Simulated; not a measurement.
A structure of (CaTiO3)4/(SrVO3)4 cubic perovskite (001) superlattice on CaTiO3 (CaTiO3 held in this type, which need not be the stable form; untilted, as the cell's symmetry holds it, where a distortion can lie lower) off equilibrium:

```
CELL_PARAMETERS angstrom
      3.88221     0.00000     0.00000
      0.00000     3.88221     0.00000
      0.00000     0.00000    30.89952
ATOMIC_POSITIONS crystal
  Ca 0.00000 0.00000 0.00033
  O  0.50000 0.50000 0.99880
  Ti 0.50000 0.50000 0.06172
  O  0.50000 0.00000 0.06124
  O  0.00000 0.50000 0.06124
  Ca 0.00000 0.00000 0.12541
  O  0.50000 0.50000 0.12443
  Ti 0.50000 0.50000 0.18738
  O  0.50000 0.00000 0.18705
  O  0.00000 0.50000 0.18705
  Ca 0.00000 0.00000 0.25069
  O  0.50000 0.50000 0.25007
  Ti 0.50000 0.50000 0.31309
  O  0.50000 0.00000 0.31270
  O  0.00000 0.50000 0.31270
  Ca 0.00000 0.00000 0.37610
  O  0.50000 0.50000 0.37575
  Ti 0.50000 0.50000 0.43859
  O  0.50000 0.00000 0.43786
  O  0.00000 0.50000 0.43786
  Sr 0.00000 0.00000 0.50224
  O  0.50000 0.50000 0.50289
  V  0.50000 0.50000 0.56565
  O  0.50000 0.00000 0.56539
  O  0.00000 0.50000 0.56539
  Sr 0.00000 0.00000 0.62733
  O  0.50000 0.50000 0.62755
  V  0.50000 0.50000 0.68939
  O  0.50000 0.00000 0.68950
  O  0.00000 0.50000 0.68950
  Sr 0.00000 0.00000 0.75175
  O  0.50000 0.50000 0.75174
  V  0.50000 0.50000 0.81414
  O  0.50000 0.00000 0.81409
  O  0.00000 0.50000 0.81409
  Sr 0.00000 0.00000 0.87643
  O  0.50000 0.50000 0.87605
  V  0.50000 0.50000 0.93799
  O  0.50000 0.00000 0.93860
  O  0.00000 0.50000 0.93860
```

Level of theory: PBE (plane waves to 420 eV, PAW). No spin–orbit coupling; the runs are not spin-polarised. Its k-point mesh 10×10×2, Fermi–Dirac width 0.05 eV.

What forces act on the atoms (eV/Å, in the order given), and what is the pressure?


```json
[
 {"atom": "Ca1", "Fx": "0.000", "Fy": "0.000", "Fz": "0.019"},
 {"atom": "O2", "Fx": "0.000", "Fy": "0.000", "Fz": "-0.034"},
 {"atom": "Ti3", "Fx": "0.000", "Fy": "0.000", "Fz": "0.053"},
 {"atom": "O4", "Fx": "0.000", "Fy": "0.000", "Fz": "-0.011"},
 {"atom": "O5", "Fx": "0.000", "Fy": "0.000", "Fz": "-0.011"},
 {"atom": "Ca6", "Fx": "0.000", "Fy": "0.000", "Fz": "0.012"},
 {"atom": "O7", "Fx": "0.000", "Fy": "0.000", "Fz": "-0.039"},
 {"atom": "Ti8", "Fx": "0.000", "Fy": "0.000", "Fz": "0.033"},
 {"atom": "O9", "Fx": "0.000", "Fy": "0.000", "Fz": "-0.007"},
 {"atom": "O10", "Fx": "0.000", "Fy": "0.000", "Fz": "-0.007"},
 {"atom": "Ca11", "Fx": "0.000", "Fy": "0.000", "Fz": "0.014"},
 {"atom": "O12", "Fx": "0.000", "Fy": "0.000", "Fz": "-0.024"},
 {"atom": "Ti13", "Fx": "0.000", "Fy": "0.000", "Fz": "0.007"},
 {"atom": "O14", "Fx": "0.000", "Fy": "0.000", "Fz": "0.007"},
 {"atom": "O15", "Fx": "0.000", "Fy": "0.000", "Fz": "0.007"},
 {"atom": "Ca16", "Fx": "0.000", "Fy": "0.000", "Fz": "-0.007"},
 {"atom": "O17", "Fx": "0.000", "Fy": "0.000", "Fz": "-0.026"},
 {"atom": "Ti18", "Fx": "0.000", "Fy": "0.000", "Fz": "0.042"},
 {"atom": "O19", "Fx": "0.000", "Fy": "0.000", "Fz": "-0.003"},
 {"atom": "O20", "Fx": "0.000", "Fy": "0.000", "Fz": "-0.003"},
 {"atom": "Sr21", "Fx": "0.000", "Fy": "0.000", "Fz": "0.013"},
 {"atom": "O22", "Fx": "0.000", "Fy": "0.000", "Fz": "-0.039"},
 {"atom": "V23", "Fx": "0.000", "Fy": "0.000", "Fz": "0.013"},
 {"atom": "O24", "Fx": "0.000", "Fy": "0.000", "Fz": "-0.005"},
 {"atom": "O25", "Fx": "0.000", "Fy": "0.000", "Fz": "-0.005"},
 {"atom": "Sr26", "Fx": "0.000", "Fy": "0.000", "Fz": "0.006"},
 {"atom": "O27", "Fx": "0.000", "Fy": "0.000", "Fz": "-0.008"},
 {"atom": "V28", "Fx": "0.000", "Fy": "0.000", "Fz": "0.003"},
 {"atom": "O29", "Fx": "0.000", "Fy": "0.000", "Fz": "-0.002"},
 {"atom": "O30", "Fx": "0.000", "Fy": "0.000", "Fz": "-0.002"},
 {"atom": "Sr31", "Fx": "0.000", "Fy": "0.000", "Fz": "0.007"},
 {"atom": "O32", "Fx": "0.000", "Fy": "0.000", "Fz": "-0.001"},
 {"atom": "V33", "Fx": "0.000", "Fy": "0.000", "Fz": "0.004"},
 {"atom": "O34", "Fx": "0.000", "Fy": "0.000", "Fz": "-0.003"},
 {"atom": "O35", "Fx": "0.000", "Fy": "0.000", "Fz": "-0.003"},
 {"atom": "Sr36", "Fx": "0.000", "Fy": "0.000", "Fz": "-0.005"},
 {"atom": "O37", "Fx": "0.000", "Fy": "0.000", "Fz": "0.002"},
 {"atom": "V38", "Fx": "0.000", "Fy": "0.000", "Fz": "0.008"},
 {"atom": "O39", "Fx": "0.000", "Fy": "0.000", "Fz": "-0.002"},
 {"atom": "O40", "Fx": "0.000", "Fy": "0.000", "Fz": "-0.002"}
]
```

Pressure: -0.76 GPa.
